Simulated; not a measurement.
The parent structure is SiC in the wurtzite structure (space group P6_3mc, No. 186; a = 3.076 Å, c = 5.048 Å).

Perturbation: full substitution C → Ge; the structure is relaxed again.

Levels (PAW, earlier PAW set): PBEsol (420 eV, no spin-orbit coupling); r2SCAN (500 eV, no spin-orbit coupling); HSE06 (420 eV, no SOC); PBEsol+SOC (420 eV, spin-orbit coupling included).

One geometry, relaxed with PBEsol, under each level:

Notes on the quantities. electron mass: principal values; hole mass: principal values.

The valence-band top lists the three highest levels at Γ (Kramers pairs under SOC), from the VBM.

| level | band gap | lowest conduction level above the VBM at special points | valence-band top at Γ | electron mass | hole mass | pressure |
|---|---|---|---|---|---|---|
| PBEsol | 0.35 eV | M 0.35 eV; Γ 0.40 eV; L 0.61 eV; K 0.96 eV | 0.00, 0.00, -0.32 eV | 0.11, 1.2, 1.2 mₑ (at M) | – | 0.00 GPa |
| r2SCAN | 0.65 eV | M 0.65 eV; Γ 0.79 eV; L 0.93 eV; K 1.26 eV | – | 0.11, 1.1, 1.2 mₑ (at M) | – | 0.29 GPa |
| HSE06 | … | … | – | – | – | – |
| PBEsol+SOC | 0.29 eV | M 0.29 eV; Γ 0.34 eV; L 0.55 eV; K 0.90 eV | 0.00, -0.10, -0.41 eV | 0.11, 1.2, 1.2 mₑ (at M) | 0.12, 0.12, 0.50 mₑ (at Γ) | -0.01 GPa |

Problem. Give the withheld HSE06 results.

Solution. 
- HSE06, band gap: 0.97 eV
- HSE06, lowest conduction level above the VBM at special points: M 0.97 eV; Γ 1.11 eV; L 1.27 eV

Single points use the geometry relaxed with PBEsol. Their cutoffs differ, which shifts pressures a little. HSE06 gaps are upper bounds (no full band path). The spin-orbit shifts are approximate. Effective masses come from finite differences of ±0.01 Å⁻¹. Whether these cells are dynamically stable was not tested. For SiGe in this form, whether it has been made was not checked. The zero or small gap of SiGe can change with the level of theory.
